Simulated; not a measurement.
# F on the 1x1 (10-10) surface of wurtzite ZnO (cut with top plane O + Zn), one in a 2x1 cell, started at the site 'top Zn'

Host crystal: wurtzite ZnO, with a band gap (PBE, scalar-relativistic without spin-orbit coupling).

Method: r2SCAN, at the PBE geometry and the start's symmetry (plane waves to 500 eV, PAW).

Model: 33-atom slab, 9.4 Å thick at the start under the adsorbate (thin: gaps and levels are the slab's own), 3x4x1 mesh, Fermi-Dirac 0.01 eV, dipole correction, single point; on the structure that PBE left under its start's symmetry; spin-polarised, ending with about 0.8 μB a cell, a value that depends on the mesh; orders that need a larger cell were not tried, no spin-orbit, no U, no dispersion correction. The slab shows no gap over 0.04 eV on its mesh. The program's check for a lower electronic state was not made. It is one chosen start, not shown to be the lowest state of the adsorbate.

- adsorption energy against ½ F2(g) at the same level: -1.48 eV
- change of the step from the bottom to the top vacuum level, against the clean slab: 1.97 eV
- height of the binding atom over the mean of the host atoms within 0.3 Å of the top one: 1.450 Å
- nearest host atoms of the binding atom: Zn at 1.82 Å, O at 2.82 Å, O at 3.00 Å
- note: in the relaxation the adsorbate left its starting site by 1.5 Å

A negative adsorption energy means that the adsorbate is more stable on the surface than in its reference.
